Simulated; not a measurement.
O on the 1x1 (111) surface of fcc Pt, one in a 2x2 cell, energies for each (27.3 Å²). Energies are against ½ O2(g), without zero-point or thermal terms; each row is named by its start.

The numbers are results of PBE (plane waves to 420 eV, PAW), not measurements.

Slab: 16 Pt atoms, 6.9 Å thick at the start under the adsorbate (thin: gaps and levels are the slab's own); k 6x6x1, smearing 0.1 eV, dipole-corrected; 8 atoms held, the rest relaxed; each run with such symmetry as its start has; spin only in the run from top Pt (a dash under moment marks a run without spin), no spin-orbit, no U, no dispersion correction.

A negative adsorption energy means that the adsorbate is more stable on the surface than in its reference. Heights count from the host atoms within 0.3 Å of the top one.

```json
[
 {"starting site": "top Pt", "E_ads (eV)": "0.25", "height (Å)": "1.96", "nearest host atom (Å)": "Pt 1.82", "bonded to": "Pt", "Δ work function (eV)": "0.90", "lateral drift (Å)": "0.0", "moment (μB)": "1.8"},
 {"starting site": "hollow Pt-Pt-Pt over Pt at depth 2.3 Å", "E_ads (eV)": "-0.67", "height (Å)": "1.22", "nearest host atom (Å)": "Pt 2.05", "bonded to": "3 Pt", "Δ work function (eV)": "0.08", "lateral drift (Å)": "0.0", "moment (μB)": "–"},
 {"starting site": "hollow Pt-Pt-Pt over Pt at depth 4.6 Å", "E_ads (eV)": "-1.11", "height (Å)": "1.18", "nearest host atom (Å)": "Pt 2.03", "bonded to": "3 Pt", "Δ work function (eV)": "0.10", "lateral drift (Å)": "0.0", "moment (μB)": "–"},
 {"starting site": "bridge Pt-Pt (span 2.8 Å)", "E_ads (eV)": "-1.11", "height (Å)": "1.18", "nearest host atom (Å)": "Pt 2.03", "bonded to": "3 Pt", "Δ work function (eV)": "0.09", "lateral drift (Å)": "0.8", "moment (μB)": "–"}
]
```
